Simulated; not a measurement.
N on the 1x1 (0001) surface of hcp Ti, one in a 2x2 cell, energies for each (29.9 Å²). Energies are against ½ N2(g), without zero-point or thermal terms; each row is named by its start.

Computed with PBE (plane waves to 420 eV, PAW).

Question: Which site binds most strongly?
(A) top Ti
(B) hollow Ti-Ti-Ti over Ti at depth 2.2 Å
(C) hollow Ti-Ti-Ti

Answer: C, hollow Ti-Ti-Ti. Adsorption energies: hollow Ti-Ti-Ti -2.83 eV; hollow Ti-Ti-Ti over Ti at depth 2.2 Å -2.75 eV; top Ti 0.22 eV.
